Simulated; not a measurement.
System: antifluorite Li2Te. Method: r²SCAN (PAW).

Settings: plane-wave cutoff 560 eV, 10×10×10 k mesh, Fermi–Dirac smearing 0.01 eV, scalar-relativistic PAW data made under PBE.

Computed at the level's own relaxed cell.

Problem. Estimate the pressure derivative B′ of the bulk modulus, volume per atom, smallest direct gap on the k points sampled and lattice constant a that the calculation returns.

Solution. 
pressure derivative B′ of the bulk modulus: 3.9
volume per atom: 23.01 Å³/atom
smallest direct gap on the k points sampled: 3.83 eV
lattice constant a: 6.512 Å

Measured, for comparison: equilibrium volume per atom 23.06 Å³/atom, lattice constant a 6.517 Å (temperature not stated, not corrected to a static lattice; as tabulated in Syrotyuk et al. (2015), arXiv:1510.06546). Computed (rounded) less measured: equilibrium volume per atom -0.2 %, lattice constant a -0.1 %.

Spin–orbit coupling is not included; with these elements it can move the gap by several tenths of an eV or more.

Computed values are for the static lattice.

Computing time: around 60 core-seconds (rough).

The program is an electronic-structure code.
